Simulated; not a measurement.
Formation energy of the localised charge states of Mg on the Si site (Mg_Si) in 6H silicon carbide (start: the Si(h) site; 144-site cell, 2×2×1 shifted sampling) against the Fermi level, Si-rich (Δμ(Si) = 0.00 eV, Δμ(Mg) = -0.24 eV, bounded by antifluorite Mg2Si; only phases computed here count, gases as isolated molecules at 0 K). Calculation: PBE, PAW (plane waves to 420 eV).

Charges with a result: +1, 0, −1, −2. Others weren't obtained, and one of them could lie lower, also by skipping a charge.

Set-up: 144-site cell; 2×2×1 shifted k-points; host gap 2.01 eV; charged states image-corrected; energies good to tenths of an eV; flagged in the runs: a host whose relaxation on this sampling wasn't shown to rest.

Left out: charge +1 (level within 0.1 eV of a band edge or past it).

| E_F − E_VBM (eV) | q = 0 | q = −1 | q = −2 |
|---|---|---|---|
| 0.00 | 4.60 | 4.97 | 5.89 |
| 0.25 | 4.60 | 4.72 | 5.39 |
| 0.50 | 4.60 | 4.47 | 4.89 |
| 0.75 | 4.60 | 4.22 | 4.38 |
| 1.01 | 4.60 | 3.96 | 3.88 |
| 1.26 | 4.60 | 3.71 | 3.38 |
| 1.51 | 4.60 | 3.46 | 2.88 |
| 1.76 | 4.60 | 3.21 | 2.37 |
| 2.01 | 4.60 | 2.96 | 1.87 |

Crossings of the lowest lines: (0/−1) at 0.37 eV; (−1/−2) at 0.92 eV.
